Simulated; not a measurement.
A structure of rock-salt TaN (0 0 1) on rock-salt PbS (0 0 1) (film strained to the substrate, started from cuts of the bulks and a machine-learned relaxation; slabs Pb6S6 and N12Ta12, which can lie off the formulas) off equilibrium:

```yaml
crystal:
  lattice:
    - [4.24864, 0.00000, -0.02195]
    - [0.00000, 4.24864, -0.00814]
    - [-1.22153, -0.76329, 33.50709]
  atoms:
    - { symbol: Pb, position: [0.03544, 0.02599, 0.14974] }
    - { symbol: Pb, position: [0.48935, 0.52213, 0.06163] }
    - { symbol: Pb, position: [0.09012, 0.04591, 0.32573] }
    - { symbol: Pb, position: [0.56149, 0.53929, 0.23989] }
    - { symbol: Pb, position: [0.17407, 0.03655, 0.49960] }
    - { symbol: Pb, position: [0.63035, 0.54203, 0.41593] }
    - { symbol: S, position: [0.53333, 0.52354, 0.13952] }
    - { symbol: S, position: [0.92599, 0.98117, 0.02545] }
    - { symbol: S, position: [0.58952, 0.54473, 0.32325] }
    - { symbol: S, position: [0.05852, 0.03739, 0.23011] }
    - { symbol: S, position: [0.66511, 0.54766, 0.50371] }
    - { symbol: S, position: [0.12806, 0.04314, 0.41301] }
    - { symbol: N, position: [0.06000, 0.73192, 0.66856] }
    - { symbol: N, position: [0.56020, 0.23185, 0.66858] }
    - { symbol: N, position: [0.54025, 0.72147, 0.61025] }
    - { symbol: N, position: [0.04037, 0.22130, 0.61026] }
    - { symbol: N, position: [0.14282, 0.72612, 0.80925] }
    - { symbol: N, position: [0.64196, 0.22687, 0.80926] }
    - { symbol: N, position: [0.62344, 0.71357, 0.75301] }
    - { symbol: N, position: [0.12336, 0.21348, 0.75304] }
    - { symbol: N, position: [0.16245, 0.71028, 0.94808] }
    - { symbol: N, position: [0.64575, 0.22726, 0.94804] }
    - { symbol: N, position: [0.64001, 0.71218, 0.89371] }
    - { symbol: N, position: [0.13533, 0.20775, 0.89389] }
    - { symbol: Ta, position: [0.56143, 0.73591, 0.67961] }
    - { symbol: Ta, position: [0.06167, 0.23606, 0.67956] }
    - { symbol: Ta, position: [0.03823, 0.71991, 0.60436] }
    - { symbol: Ta, position: [0.53871, 0.22047, 0.60438] }
    - { symbol: Ta, position: [0.64979, 0.73218, 0.82149] }
    - { symbol: Ta, position: [0.14852, 0.23111, 0.82143] }
    - { symbol: Ta, position: [0.12194, 0.70839, 0.74062] }
    - { symbol: Ta, position: [0.62180, 0.20847, 0.74062] }
    - { symbol: Ta, position: [0.66668, 0.72974, 0.96151] }
    - { symbol: Ta, position: [0.14946, 0.21209, 0.96168] }
    - { symbol: Ta, position: [0.13262, 0.70436, 0.88195] }
    - { symbol: Ta, position: [0.63003, 0.20650, 0.88195] }
```

Computed with PBE (plane waves to 420 eV, PAW). No spin–orbit coupling; the runs are not spin-polarised. Its k-point mesh 7×7×1, Fermi–Dirac width 0.05 eV.

Problem. What forces act on the atoms (eV/Å, in the order given), and what is the pressure?

Solution. 
| atom | Fx | Fy | Fz |
|---|---|---|---|
| Pb1 | -0.018 | 0.012 | -0.493 |
| Pb2 | -0.142 | -0.070 | -1.842 |
| Pb3 | 0.018 | -0.022 | 0.152 |
| Pb4 | 0.004 | -0.010 | -0.421 |
| Pb5 | 0.023 | -0.012 | 0.722 |
| Pb6 | 0.024 | -0.022 | 0.251 |
| S7 | 0.071 | -0.043 | 1.420 |
| S8 | 0.095 | 0.124 | -0.070 |
| S9 | -0.007 | 0.000 | 0.032 |
| S10 | 0.011 | -0.008 | 0.447 |
| S11 | 0.088 | -0.076 | -0.101 |
| S12 | -0.002 | 0.010 | -0.244 |
| N13 | 0.051 | 0.040 | -0.621 |
| N14 | -0.040 | -0.021 | -0.590 |
| N15 | 0.087 | -0.088 | -0.463 |
| N16 | -0.176 | 0.178 | -0.461 |
| N17 | -0.009 | -0.026 | -0.458 |
| N18 | 0.071 | -0.079 | -0.471 |
| N19 | 0.060 | -0.008 | 0.320 |
| N20 | 0.099 | 0.001 | 0.367 |
| N21 | -0.166 | 0.081 | 0.724 |
| N22 | 0.069 | -0.158 | 0.734 |
| N23 | -0.072 | -0.072 | 0.126 |
| N24 | -0.078 | -0.070 | 0.198 |
| Ta25 | 0.246 | -0.228 | -0.107 |
| Ta26 | 0.107 | -0.102 | -0.213 |
| Ta27 | 0.019 | -0.014 | 0.145 |
| Ta28 | -0.012 | -0.025 | 0.161 |
| Ta29 | -0.264 | -0.198 | -0.573 |
| Ta30 | -0.244 | -0.200 | -0.584 |
| Ta31 | -0.341 | 0.178 | 0.691 |
| Ta32 | -0.278 | 0.257 | 0.693 |
| Ta33 | -0.336 | -0.336 | -0.285 |
| Ta34 | 0.498 | 0.496 | -0.252 |
| Ta35 | 0.331 | 0.191 | 0.528 |
| Ta36 | 0.213 | 0.321 | 0.539 |

Pressure: 2.98 GPa.
